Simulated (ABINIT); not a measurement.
Worked example: self-consistent single point of black phosphorus (Cm with one atom displaced, 4 atoms in the cell) in ABINIT.

Level of theory: PBE, norm-conserving pseudopotentials (PseudoDojo nc-sr-05 PBE standard) (plane waves; ABINIT 10.0.3).

```
P
1.0
    1.64672    -5.21380     0.00000
    1.64672     5.21380     0.00000
    0.00000     0.00000     4.35810
P
4
Direct
  0.10170   0.89830   0.93087
  0.39830   0.60170   0.41940
  0.60170   0.39830   0.58060
  0.89830   0.10170   0.08060
```

Reference input (self-consistent single point, DFT, PBE, plane waves, norm-conserving pseudopotentials (PseudoDojo nc-sr-05 PBE standard)): pseudos = [P.upf]; ecut = 22 Ha; ixc = 11; occopt = 3; tsmear = 0.00183747 Ha; ngkpt = 4 4 3; nshiftk = 1; shiftk = 0 0 0; potentials = PseudoDojo nc-sr-05 PBE standard; nband = 15; kptopt = 1; nstep = 50. This run's input differs from it in these lines:

```diff
@@ -21,3 +21,3 @@
 occopt 3
-tsmear 0.00183747
+tsmear 0.03674932
 nband 15
```

The program printed (abridged):

```
--- !BeginCycle
solver: {iscf: 7, nstep: 50, nline: 4, wfoptalg: 0, }
tolerances: {tolvrs: 1.00E-10, }
...

     iter   Etot(hartree)      deltaE(h)  residm     vres2
 ETOT  1  -27.751855092101    -2.775E+01 2.600E-02 1.823E+01
 ETOT  2  -27.767524708144    -1.567E-02 3.212E-03 2.181E-01
 ETOT  3  -27.767599182905    -7.447E-05 9.496E-04 3.851E-02
 ETOT  4  -27.767616041785    -1.686E-05 9.392E-04 1.782E-03
 ETOT  5  -27.767622429135    -6.387E-06 5.615E-04 3.676E-04
   [... 41 lines left out ...]
 ETOT 47  -27.767629359535    -4.352E-08 1.291E-05 1.029E-05
 ETOT 48  -27.767629403514    -4.398E-08 1.222E-05 1.350E-05
 ETOT 49  -27.767629448150    -4.464E-08 1.389E-05 1.732E-05
 ETOT 50  -27.767629493293    -4.514E-08 1.307E-05 2.115E-05

 Cartesian components of stress tensor (hartree/bohr^3)
  sigma(1 1)= -2.74192125E-04  sigma(3 2)= -9.88270799E-06
  sigma(2 2)= -1.89657313E-04  sigma(3 1)=  0.00000000E+00
  sigma(3 3)= -1.35602990E-04  sigma(2 1)=  0.00000000E+00
 scprqt:  WARNING -
  nstep=   50 was not enough SCF cycles to converge;
  potential residual=  2.115E-05 exceeds tolvrs=  1.000E-10

 ----iterations are completed or convergence reached----

 reduced coordinates (array xred) for    4 atoms
       0.101700000426      0.898300003901      0.930873004072
       0.398300001720      0.601700002607      0.419400001835
   [... lines left out ...]
 Fermi (or HOMO) energy (eV) =   5.79034   Average Vxc (eV)=  -9.91002
   [... lines left out ...]
 prteigrs : prtvol=0 or 1, do not print more k-points.

--- !EnergyTerms
kinetic             :  1.01724418720138E+01
hartree             :  2.67015315964664E+00
xc                  : -8.19164167446858E+00
Ewald energy        : -2.64705141762350E+01
psp_core            :  1.27666678611248E+00
local_psp           : -1.10882342426023E+01
non_local_psp       :  4.05501561950918E+00
internal            : -2.75761126560238E+01
'-kT*entropy'       : -1.91516837268800E-01
total_energy        : -2.77676294932926E+01
total_energy_eV     : -7.55595625024242E+02
band_energy         : -4.23408374950023E-01
...

-Cartesian components of stress tensor (GPa)         [Pressure=  5.8788E+00 GPa]
- sigma(1 1)= -8.06700949E+00  sigma(3 2)= -2.90759258E-01
- sigma(2 2)= -5.57990985E+00  sigma(3 1)=  0.00000000E+00
- sigma(3 3)= -3.98957704E+00  sigma(2 1)=  0.00000000E+00

 Calculation completed.
```

The run ended unconverged after 50 iterations. At this wide smearing 15 bands are too few: the highest one is still partly filled, and ABINIT warned to add bands. The energy, entropy term and stress therefore also carry an error from the missing bands. 

The starting cell has typed, rounded lattice constants, without a prior relaxation at this level. Its lattice was rescaled by up to half a per cent. One atom was moved a little off its site on purpose.

Cost on one core of a shared machine: roughly 2 min.
